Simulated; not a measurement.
Structure of liquid or glassy (it is in mid-quench) Se50S10 (periodic cell): The frame is taken from the quench, at a set temperature of 833 K (mean kinetic temperature of the ramp that ends there 914 K), run with the CHGNet potential and a short-range wall. The volume is set by the preparation, not predicted. It is a model cell: composition and starting density were chosen by hand, and all elements were melted together. Levels lie close to the Fermi energy in this frame, and no moments were tried. The stretch lasted under a few ps.

```xyz
60
Lattice="12.1077 0.0000 0.0000 0.0000 12.1077 0.0000 0.0000 0.0000 12.1077" Properties=species:S:1:pos:R:3 pbc="T T T"
Se     3.6284     2.7468     5.6541
Se     9.8927     1.8470     9.7288
Se     5.3686     2.1784    12.0640
Se     1.6260     5.2603     0.2180
Se     0.2715     7.1662     0.5475
Se     2.4404     5.5132     3.9639
Se     2.8837    11.2383     5.7298
Se     3.4486     2.7872    11.3105
Se     9.0340     5.9903     5.1498
Se     6.7886     1.5735     9.8671
Se     8.9818    10.8981     6.2790
Se     6.8811     6.8881     2.9739
Se     4.9999     4.4705     6.1946
Se    10.3361     6.9203     7.9150
Se    11.3463    11.7232    11.2871
Se     1.1061     4.6870     5.8509
Se     0.5843     9.5347     6.8942
Se     4.6383     9.9215     3.8108
Se     0.5219     2.4184     5.1137
Se     9.5616     2.2261     5.9316
Se     7.5765     4.4716    11.4451
Se     0.3433     5.8728     3.1760
Se     6.2160     1.5271     3.0451
Se     3.8307     2.0489     8.3904
Se     7.7134     4.4907     6.3281
Se     8.0738     8.8340     6.3098
Se     9.7054     4.0790     0.4128
Se     1.2141     9.5423     8.9442
Se     4.4956    10.2038    11.2646
Se     9.0389     9.4438     8.2966
Se    10.3024     4.1077     9.6665
Se     9.0702     6.2812    11.6515
Se     6.1480     1.3978     5.5704
Se    10.1615     1.3322     3.8756
Se     4.6023     7.2416     2.5076
Se     1.6277    12.1067     0.0323
Se     0.9608     2.6232     2.6330
Se     4.6093     9.6347     6.2603
Se     2.2577     6.7488    10.7929
Se     5.5920     0.3023     8.4572
Se     7.0881     6.1622     8.1315
Se     5.3650     5.0324     3.0201
Se     5.0517     5.2662     9.5887
Se     3.0913    11.7817     3.2230
Se     1.8727     7.7448     5.8854
Se    10.8607     3.6347     4.0474
Se     1.2810     2.7374     9.1257
Se     9.1140     9.1812     0.4679
Se     1.8653     9.2681     3.9161
Se     2.3977     8.5555     0.3848
S      6.6000     9.1438    10.8837
S      4.6629    11.8477     0.2957
S     11.6043     1.6194     1.4903
S      0.0561    10.8965     1.2109
S      8.0980    10.4947    11.2602
S      7.2038    10.4189     3.4168
S      0.0803     7.3850     8.7882
S      7.9417     0.0112     2.9302
S      4.8760     7.0523     8.4836
S     11.8949     1.6218     8.2030
```

Calculation: PBE-D3(BJ), scalar-relativistic without spin-orbit coupling, PAW (unnamed code default set, large-core Se) (plane waves to 420 eV). Sampling: one k-point at (1/4, 1/4, 1/4); Fermi-Dirac width 0.1 eV; no spin polarisation. One k-point is coarse where levels lie close to the Fermi energy, as here: forces can move by some tenths of an eV/Å on a denser mesh.

What static pressure (without the ions' kinetic part) does the frame have on this sampling and cutoff?

1.97 GPa

Which atoms bear the largest forces, and how large is the r.m.s. force component?

Se17 (3.38 eV/Å along [-0.11, 0.23, -0.97]), Se29 (3.36 eV/Å along [-0.17, -0.73, -0.66]), Se39 (3.14 eV/Å along [0.62, 0.30, -0.73]), Se28 (2.89 eV/Å along [0.18, 0.08, 0.98]), S52 (2.84 eV/Å along [0.16, 0.46, 0.87]), Se4 (2.41 eV/Å along [-0.22, -0.82, 0.53]), Se26 (2.40 eV/Å along [-0.55, -0.70, -0.44]), S56 (2.39 eV/Å along [-0.22, -0.96, 0.18]). The r.m.s. component is 0.92 eV/Å.
